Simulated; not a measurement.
The starting structures come from a database of crystals and need not be the phases stable at ambient conditions.

**Evanescent states of ScF3 (R32, 4 atoms a cell, 16.5 Å³ an atom) along the normal of (100)**

Level of theory: r2SCAN (plane waves, PAW).

No gap correction and no spin-orbit coupling; mid-gap is the computed energy nearest the middle.

Energies count from the valence-band top; κ is the least over a 6×6 mesh across the current.

```csv
E (eV),κ (1/Å),where
0.15,0.317,off Γ
0.47,0.399,Γ
0.78,0.437,Γ
1.08,0.467,Γ
1.40,0.491,Γ
1.71,0.509,Γ
2.02,0.524,Γ
2.33,0.536,Γ
2.63,0.544,Γ
2.94,0.551,Γ
3.25,0.554,Γ
3.56,0.556,Γ
3.88,0.555,Γ
4.18,0.553,Γ
4.50,0.548,Γ
4.80,0.540,Γ
5.12,0.530,Γ
5.42,0.517,Γ
5.74,0.499,Γ
6.04,0.469,Γ
6.36,0.411,Γ
6.67,0.299,Γ
```

### Question
How thick must the barrier be to attenuate the transmission by 10^4 when the electrodes' Fermi level lies at 6.67 eV, and what attenuation does that film give at 1.71 eV?

### Answer
d = 4 ln 10 / (2 × 0.299) = 15.4 Å. At 1.71 eV it gives 4 × 0.509/0.299 = 6.8 decades.
